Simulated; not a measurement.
The reference is MgO in the rock salt structure (space group Fm-3m, No. 225; a = 4.254 Å). Axes: x, y, z lie along the cube axes.

The values are results of plane-wave PAW DFT at the PBE level (unnamed code 420 eV), no spin-orbit coupling, earlier PAW set, not measurements.

The change: the cell is stretched by 4.97 % along x with no lateral relaxation, atoms relaxed at fixed cell.

Problem. Predict the stress tensor and what it implies for the stiffness.

Solution. Stress of the strained cell less that of the base (GPa, compression positive):
```
  -9.76    0.00    0.00
   0.00   -4.05    0.00
   0.00    0.00   -4.05
```

Then −Δσ_ii/ε with ε = 0.0497 gives secant stiffness values (nonlinear terms included at this strain): C11 ≈ 196 GPa, C12 ≈ 81 GPa and C13 ≈ 81 GPa.

As a check, the harmonic strain energy −½ V₀ Δσ:ε is 15 meV/atom; the computed energy rise is 16 meV/atom.

No phonon test of stability was made.
